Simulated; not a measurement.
For MoS2 (P-6m2, No. 187, 9 atoms in the cell: a slab of three MoS2 layers with vacuum between its periodic images, not the bulk crystal; start mp-1025874; a measured phase of this formula has another space group), LDA (plane waves, PAW) gives:

- lattice parameter a = 3.121 Å
- cohesive energy = 6.28 eV/atom
- band gap = 0.95 eV

Q: What does r²SCAN (PAW) give for the same quantities?

A: 
- lattice constant a: 3.184 Å (rises by 2.0 %)
- cohesive energy: 4.82 eV/atom (shrinks by 1.46 eV/atom)
- band gap: 1.26 eV (grows by 0.31 eV)

Changes are worked out from the printed values.

Unless a cell is named, each level is at its own relaxed cell. The cell's length across the layers includes the vacuum and is no property of the material.

Levels without +SOC have no spin–orbit coupling; where heavier elements are present it shifts gaps, mostly down, and can invert bands. Density-functional gaps are differences of (generalised) Kohn–Sham levels.

The crystal itself was run without spin with LDA, r²SCAN; a magnetic state was not tried in these runs.

Caveats: the relaxation could not lower the start's symmetry, so the cell can be a saddle point above a distorted one (LDA, r²SCAN). The program's density-functional and Hartree–Fock values are scalar-relativistic unless marked +SOC, with PAW data made under PBE.

A start named mp-… is a Materials Project structure, which need not be a measured phase.
